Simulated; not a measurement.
**Element substitutions in ZnCo3C**

Start from ZnCo₃C in the anti-perovskite structure (space group Pm-3m, No. 221; a = 3.6838 Å; ferromagnetic; a cell from a computed database, its experimental status unchecked).

Each row replaces one element on all its sites; the cell is relaxed with the cubic symmetry held.

The values are results of PBEsol (plane waves to 420 eV, PAW, scalar-relativistic without spin-orbit coupling), not measurements.

```csv
variant,volume per atom,largest site moment
base,10.00 Å³,0.34 μB
C → Ge,15.15 Å³,1.01 μB
C → Br,15.12 Å³,0.73 μB
Zn → Be,9.43 Å³,0.33 μB
```

Whether these cells are dynamically stable was not tested. As relaxed here, ZnCo3Ge, ZnCo3Br and BeCo3C are hypothetical phases, not in the database extracts checked. The Co moments started at 3 μB and fell in every row, most of all in the base and for Zn → Be; other magnetic solutions may exist. No Hubbard U is applied and the magnetic state is the run's own (ferromagnetic in all four rows); other magnetic orders, some of which fit in this same cell (ferrimagnetic or non-collinear, on the three Co sites), were not tried and can change the moments and volumes.

The program is a code for electronic structure.
